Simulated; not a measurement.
Starting geometry of a relaxation of a model of amorphous C48B12, as a machine-learned potential (CHGNet) left it. It is a model cell: composition and starting density were chosen by hand, and all elements were melted together.

```yaml
crystal:
  lattice:
    - [8.23498, 0.00000, 0.00000]
    - [0.00000, 8.23498, 0.00000]
    - [0.00000, 0.00000, 8.23498]
  atoms:
    - { symbol: C, position: [0.15567, 0.70905, 0.88336] }
    - { symbol: C, position: [0.40001, 0.51228, 0.52230] }
    - { symbol: C, position: [0.70681, 0.59242, 0.20517] }
    - { symbol: C, position: [0.84011, 0.83428, 0.43221] }
    - { symbol: C, position: [0.29593, 0.56024, 0.08005] }
    - { symbol: C, position: [0.67876, 0.15337, 0.95605] }
    - { symbol: C, position: [0.95150, 0.08910, 0.59574] }
    - { symbol: C, position: [0.72738, 0.93117, 0.68419] }
    - { symbol: C, position: [0.40469, 0.70325, 0.11056] }
    - { symbol: C, position: [0.12657, 0.20964, 0.16030] }
    - { symbol: C, position: [0.65405, 0.30122, 0.40050] }
    - { symbol: C, position: [0.85048, 0.98779, 0.34617] }
    - { symbol: C, position: [0.55566, 0.58654, 0.78814] }
    - { symbol: C, position: [0.34841, 0.16736, 0.74804] }
    - { symbol: C, position: [0.60868, 0.28647, 0.87413] }
    - { symbol: C, position: [0.04434, 0.75798, 0.75746] }
    - { symbol: C, position: [0.06648, 0.96392, 0.95799] }
    - { symbol: C, position: [0.18173, 0.84480, 0.99571] }
    - { symbol: C, position: [0.98506, 0.36028, 0.57177] }
    - { symbol: C, position: [0.04894, 0.49448, 0.64820] }
    - { symbol: C, position: [0.66111, 0.89731, 0.08602] }
    - { symbol: C, position: [0.87814, 0.11827, 0.44335] }
    - { symbol: C, position: [0.54767, 0.76752, 0.55187] }
    - { symbol: C, position: [0.47726, 0.01415, 0.37270] }
    - { symbol: C, position: [0.37564, 0.26202, 0.31323] }
    - { symbol: C, position: [0.98942, 0.91182, 0.81324] }
    - { symbol: C, position: [0.19835, 0.24536, 0.72634] }
    - { symbol: C, position: [0.62095, 0.98683, 0.95041] }
    - { symbol: C, position: [0.46843, 0.28534, 0.78269] }
    - { symbol: C, position: [0.00182, 0.65632, 0.62148] }
    - { symbol: C, position: [0.21159, 0.55666, 0.92080] }
    - { symbol: C, position: [0.53204, 0.74079, 0.73524] }
    - { symbol: C, position: [0.31809, 0.84616, 0.10370] }
    - { symbol: C, position: [0.72831, 0.47783, 0.07243] }
    - { symbol: C, position: [0.71301, 0.84297, 0.54717] }
    - { symbol: C, position: [0.92546, 0.69145, 0.46500] }
    - { symbol: C, position: [0.57748, 0.91734, 0.78859] }
    - { symbol: C, position: [0.52287, 0.19589, 0.36866] }
    - { symbol: C, position: [0.23170, 0.47999, 0.21075] }
    - { symbol: C, position: [0.88224, 0.99554, 0.71398] }
    - { symbol: C, position: [0.92977, 0.40319, 0.25333] }
    - { symbol: C, position: [0.82717, 0.35007, 0.11724] }
    - { symbol: C, position: [0.27830, 0.15834, 0.21940] }
    - { symbol: C, position: [0.51471, 0.61490, 0.46184] }
    - { symbol: C, position: [0.05630, 0.21773, 0.63598] }
    - { symbol: C, position: [0.46268, 0.92826, 0.51281] }
    - { symbol: C, position: [0.81869, 0.18164, 0.06518] }
    - { symbol: C, position: [0.09620, 0.37036, 0.20225] }
    - { symbol: B, position: [0.85357, 0.31335, 0.42559] }
    - { symbol: B, position: [0.59295, 0.73375, 0.14278] }
    - { symbol: B, position: [0.43314, 0.00883, 0.68836] }
    - { symbol: B, position: [0.00261, 0.10615, 0.06141] }
    - { symbol: B, position: [0.17871, 0.43356, 0.78122] }
    - { symbol: B, position: [0.44981, 0.45463, 0.69905] }
    - { symbol: B, position: [0.85765, 0.56462, 0.33485] }
    - { symbol: B, position: [0.36129, 0.98808, 0.21336] }
    - { symbol: B, position: [0.78982, 0.01170, 0.17157] }
    - { symbol: B, position: [0.64344, 0.49783, 0.37018] }
    - { symbol: B, position: [0.33148, 0.44224, 0.36635] }
    - { symbol: B, position: [0.64428, 0.47230, 0.90843] }
```

Method: PBE, scalar-relativistic without spin-orbit coupling (plane waves to 420 eV, PAW). Sampling: one k-point at (1/4, 1/4, 1/4); Fermi-Dirac width 0.05 eV; no spin polarisation. The cell is held.

Neighbours within C-C 1.74 Å, C-B 1.86 Å, B-B 2.02 Å count as bonded.

Task: What does the relaxation do?

Result: The energy falls by 46 meV/atom in 17 steps, and the largest force component goes from 2.56 to 0.028 eV/Å. The calculation finished and met its thresholds. Stress components of up to 3.8 GPa stay. Mean coordination at one set of cut-offs (metal atoms count anions alone where O, N, F or Cl are present): C 3.10 to 3.15, B 3.25 to 3.08.

Task: Which 6 atoms move most, and how (Å, apart from the cell's own change and a common shift)?

Result: 
```
atom     dx     dy     dz
----  -----  -----  -----
C35   -0.37   0.15  -0.21
C43    0.18   0.16  -0.25
C2    -0.07  -0.23   0.18
C22    0.24  -0.11  -0.13
C25    0.20   0.11  -0.17
C46    0.25   0.09  -0.10
```
